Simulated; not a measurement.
Cell and atoms of amorphous Ti₂₀Al₁₈C₁₂:

```
Al9Ti10C6
1.0
    8.91933     0.00000     0.00000
    0.00000     8.91933     0.00000
    0.00000     0.00000     8.91933
Ti Al C
20 18 12
Direct
  0.18025   0.03538   0.76333
  0.83246   0.42190   0.12766
  0.88201   0.42642   0.46605
  0.10958   0.90543   0.04408
  0.02738   0.66703   0.25616
  0.79580   0.88442   0.14342
  0.98022   0.64270   0.91762
  0.50627   0.37461   0.11052
  0.22185   0.41816   0.35932
  0.70121   0.64449   0.31932
  0.88072   0.90390   0.46165
  0.98211   0.13923   0.23661
  0.24828   0.17342   0.09144
  0.20591   0.91837   0.37829
  0.31521   0.75044   0.86067
  0.09577   0.70184   0.58867
  0.36598   0.67278   0.19357
  0.99220   0.23442   0.92111
  0.22067   0.45676   0.99380
  0.63164   0.65894   0.98480
  0.44479   0.18604   0.86234
  0.73583   0.65592   0.64544
  0.70452   0.17578   0.32320
  0.48187   0.97340   0.09308
  0.57634   0.90296   0.37955
  0.71468   0.15872   0.64530
  0.46244   0.48383   0.77180
  0.09985   0.42337   0.69945
  0.41319   0.97521   0.60479
  0.41137   0.67155   0.52897
  0.03741   0.17375   0.54593
  0.40932   0.16175   0.33502
  0.70995   0.15977   0.00662
  0.33273   0.26511   0.60505
  0.75596   0.40747   0.82390
  0.60564   0.90310   0.80446
  0.55618   0.40879   0.43603
  0.89516   0.94444   0.81197
  0.56951   0.79270   0.17946
  0.31869   0.99406   0.94429
  0.22930   0.66608   0.39220
  0.42736   0.56030   0.98214
  0.00466   0.90393   0.26448
  0.88902   0.66946   0.47428
  0.16768   0.67765   0.05217
  0.00709   0.39751   0.27639
  0.90564   0.04973   0.01773
  0.07903   0.33526   0.14460
  0.08251   0.82354   0.80008
  0.83482   0.65101   0.11096
```

Calculation: PBE, scalar-relativistic without spin-orbit coupling (plane waves to 420 eV, PAW). Neutral PBE cell, which sets geometry, pressure and energy: sampling: a 2×2×2 Γ-centred mesh; Fermi-Dirac width 0.1 eV; no spin polarisation.

It comes from a melt-quench run on a machine-learned potential (CHGNet), relaxed afterwards by DFT. The hot cell was widened where its pressure passed 15 GPa and then brought back towards the set density. It is the lowest in DFT energy of 2 quenches. It is a model cell: composition and starting density were chosen by hand, and all elements were melted together. No dispersion term was used. Its density started from a set value of 3.76 and ended at 3.71 g/cm³. Cooling (nominally 380 K/ps over its main leg) ran many orders faster than in experiment, which tends to leave more defects and strain. One small periodic cell is one sample of the glass; other quenches scatter about these values. The volume was free in the relaxation, at fixed shape.

Question: Give the pressure and the spacing of the highest filled and lowest empty levels.

Answer: 
The pressure on a 2×2×2 Γ-centred mesh is 0.06 GPa. The largest force and stress component on that mesh (the relaxation ran on one k-point at (1/4, 1/4, 1/4)) comes out as 0.20 eV/Å and 2.6 GPa and there is no gap on that mesh (PBE): the bands overlap by 0.06 eV, as in a metal.
